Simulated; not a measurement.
Starting geometry of a relaxation of a model of amorphous Si45O91H2, as an ab initio quench left it, thermal displacements included (the thermostat lags, so the frame can be far hotter than the set 300 K). It is a model cell: composition and starting density were chosen by hand, and all elements were melted together.

```
H2O91Si45
1.0
   12.46601     0.00000     0.00000
    0.00000    12.46601     0.00000
    0.00000     0.00000    12.46601
Si O H
45 91 2
Direct
  0.74980   0.74324   0.24676
  0.06733   0.23093   0.18160
  0.34924   0.52085   0.76830
  0.95670   0.64580   0.96807
  0.98624   0.88826   0.43386
  0.24270   0.87547   0.96969
  0.24017   0.44349   0.39247
  0.97727   0.43759   0.11327
  0.53551   0.21422   0.53077
  0.58185   0.69947   0.06143
  0.69730   0.19640   0.71413
  0.54268   0.99163   0.38684
  0.06875   0.05284   0.02132
  0.50390   0.19562   0.86792
  0.55915   0.28248   0.09956
  0.42888   0.89539   0.07311
  0.44867   0.05778   0.70068
  0.46730   0.49280   0.99943
  0.00155   0.48727   0.35618
  0.35708   0.52448   0.20905
  0.89592   0.89778   0.98495
  0.96332   0.30000   0.48559
  0.20158   0.08761   0.69713
  0.21481   0.69741   0.12130
  0.48966   0.05447   0.17147
  0.52850   0.44473   0.39892
  0.40511   0.59233   0.53032
  0.18806   0.22989   0.39372
  0.76656   0.38728   0.06015
  0.78763   0.95629   0.77175
  0.51765   0.82303   0.66055
  0.06735   0.21816   0.84516
  0.88045   0.80059   0.60668
  0.85171   0.20106   0.32588
  0.18660   0.65929   0.88374
  0.83074   0.60629   0.76388
  0.18610   0.01310   0.47868
  0.36915   0.83463   0.48984
  0.27827   0.28610   0.78147
  0.64627   0.74091   0.81247
  0.66827   0.79084   0.46714
  0.68237   0.38235   0.26447
  0.90303   0.35404   0.72643
  0.99710   0.69647   0.27890
  0.79121   0.96582   0.35525
  0.11751   0.10872   0.13428
  0.53949   0.97829   0.06568
  0.49463   0.33347   0.48270
  0.37748   0.70777   0.46428
  0.98113   0.30009   0.81881
  0.43216   0.53399   0.87577
  0.68593   0.71740   0.36034
  0.47187   0.18425   0.18471
  0.51640   0.38116   0.01340
  0.25796   0.46484   0.26359
  0.23256   0.81825   0.08984
  0.78156   0.77253   0.52879
  0.57938   0.76902   0.55168
  0.36555   0.48409   0.08825
  0.49509   0.07513   0.82256
  0.09514   0.68119   0.18793
  0.73818   0.07069   0.75826
  0.76133   0.42717   0.93691
  0.92529   0.40585   0.42355
  0.17656   0.27970   0.87107
  0.39242   0.26198   0.84851
  0.94233   0.76791   0.01238
  0.21244   0.79060   0.87072
  0.69148   0.62846   0.75414
  0.87229   0.21474   0.45112
  0.86726   0.92735   0.67073
  0.98514   0.49942   0.22401
  0.25841   0.90452   0.46660
  0.28293   0.32142   0.41626
  0.45965   0.89501   0.41572
  0.32473   0.03277   0.72287
  0.56202   0.56482   0.06262
  0.57617   0.00406   0.26299
  0.97408   0.54016   0.03251
  0.40001   0.82265   0.61340
  0.74962   0.45480   0.17106
  0.38568   0.97067   0.17603
  0.15951   0.02208   0.59681
  0.65911   0.71421   0.16146
  0.87958   0.95037   0.44023
  0.00091   0.61375   0.37617
  0.90429   0.94058   0.86225
  0.82049   0.07973   0.30277
  0.63496   0.73778   0.94472
  0.53857   0.10485   0.44448
  0.25724   0.21705   0.67179
  0.30661   0.41029   0.75143
  0.67218   0.93542   0.43329
  0.76158   0.28904   0.31781
  0.52036   0.74489   0.76723
  0.71607   0.84869   0.78237
  0.54078   0.96923   0.65280
  0.24117   0.58898   0.79515
  0.96266   0.19941   0.24417
  0.96886   0.97239   0.06065
  0.11172   0.46210   0.43406
  0.39581   0.59310   0.66200
  0.06954   0.99324   0.42921
  0.07906   0.34562   0.12133
  0.52784   0.55955   0.49322
  0.09681   0.12017   0.76492
  0.53235   0.18542   0.99835
  0.30922   0.65053   0.20227
  0.84812   0.63987   0.89366
  0.61593   0.24211   0.80266
  0.65559   0.45235   0.38241
  0.32126   0.51054   0.47961
  0.78285   0.88501   0.25526
  0.46541   0.50918   0.29405
  0.98990   0.79866   0.53831
  0.88512   0.70246   0.70022
  0.88472   0.48716   0.74355
  0.57679   0.33863   0.21612
  0.89386   0.34566   0.07922
  0.47486   0.77202   0.08973
  0.15349   0.24314   0.27481
  0.05334   0.65007   0.88436
  0.01645   0.81269   0.33070
  0.23037   0.63126   0.00479
  0.36991   0.89423   0.95680
  0.70062   0.27877   0.08345
  0.16554   0.98330   0.96470
  0.77165   0.89077   0.02256
  0.07987   0.23601   0.46636
  0.64785   0.21456   0.59330
  0.03515   0.15890   0.95425
  0.25786   0.11786   0.43368
  0.87282   0.69173   0.23246
  0.80009   0.27694   0.72577
  0.96413   0.33743   0.61080
  0.45834   0.17049   0.62718
  0.73582   0.94377   0.05724
  0.75212   0.50394   0.93053
```

Calculation: PBE, scalar-relativistic without spin-orbit coupling (plane waves to 420 eV, PAW). Sampling: the zone centre alone; Fermi-Dirac width 0.02 eV; no spin polarisation. The cell is held.

Neighbours within Si-Si 2.60 Å, Si-O 1.94 Å, Si-H 1.70 Å, O-O 1.58 Å, O-H 1.16 Å, H-H 0.90 Å count as bonded. Two cations that share two anions don't count as bonded, nor two that share one unless they lie closer than Si-Si 2.38 Å.

Question: What does the relaxation do?

Answer: The energy falls by 122 meV/atom in 16 steps, and the largest force component goes from 6.21 to 0.028 eV/Å. Self-consistency was reached. Stress components of up to 2.5 GPa stay. Mean coordination at one set of cut-offs (metal atoms count anions alone where O, N, F or Cl are present): Si 4.00 to 4.02, O 2.00 to 2.01, H 1.00 to 1.00.

Question: Which 6 atoms move most, and how (Å, apart from the cell's own change and a common shift)?

Answer: 
```json
[
 {"atom": "O53", "dx": "0.90", "dy": "-0.26", "dz": "-0.08"},
 {"atom": "O98", "dx": "0.29", "dy": "0.61", "dz": "0.22"},
 {"atom": "O63", "dx": "-0.56", "dy": "0.39", "dz": "0.11"},
 {"atom": "O68", "dx": "-0.32", "dy": "0.28", "dz": "0.38"},
 {"atom": "O105", "dx": "-0.28", "dy": "-0.42", "dz": "0.19"},
 {"atom": "Si25", "dx": "0.49", "dy": "-0.20", "dz": "-0.10"}
]
```
